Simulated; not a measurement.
The parent structure is CdO in the rock salt structure (space group Fm-3m, No. 225; a = 4.7676 Å). Axes: x, y, z lie along the cube axes.

Level of theory: PBE, no spin-orbit coupling.

Base values:

* **Shortest interatomic distance**: 238.4 pm
* **Band gap**: zero
* **Pressure**: 0.0 GPa

One thing is altered: strain tensor (xx, yy, zz, yz, xz, xy) = (+1.77, +1.22, −1.33, +1.08, −0.46, +0.62) %; the atoms relax in the strained cell.

**Question.** Predict the new shortest interatomic distance, energy relative to the base, band gap and pressure.

**Answer.** The shortest interatomic distance drops by 3.2 pm (238.4 pm → 235.2 pm); the energy grows by 4.4 meV/atom; the band gap remains zero; the pressure (mean of the normal stresses, compression positive) goes from zero to -1.8 GPa.

The mesh was chosen for an insulator and is coarse for the gapless case. Without a gap, meshes like the base's 12×12×12 leave anisotropic stresses uncertain by several tenths of a GPa, and small strain energies with them. Whether these cells are dynamically stable was not tested. All final runs are without spin polarisation. The zero or small gap of CdO can change with the level of theory.
